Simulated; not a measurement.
Results of PBE-D4 (plane waves, PAW) for spinel CdAl2O4.

Settings: plane-wave cutoff 520 eV, 8×8×8 k mesh, Fermi–Dirac smearing 0.01 eV, scalar-relativistic PAW data made under PBE.

Equation-of-state points:

```csv
V (Å³/atom),E − E_lowest (meV/atom),P (GPa)
10.179,10.33,8.09
10.391,2.49,3.83
10.603,0.00,0.00
10.815,2.33,-3.45
11.027,8.98,-6.56
```

Estimate the bulk modulus from the pressures at 10.391 and 10.815 Å³/atom, and compare it with a fit to all energies.

B = −V dP/dV. Between V = 10.391 and 10.815 Å³/atom, dP/dV = (-3.45 − (3.83))/(10.815 − 10.391) = -17.2 GPa per Å³/atom; at the midpoint 10.603 Å³/atom this gives B ≈ 182 GPa. The third-order Birch–Murnaghan fit gives V0 = 10.603 Å³/atom, B0 = 182 GPa, B′ = 4.3, which lies within 1 % of that estimate.

Computed values are for the static lattice.
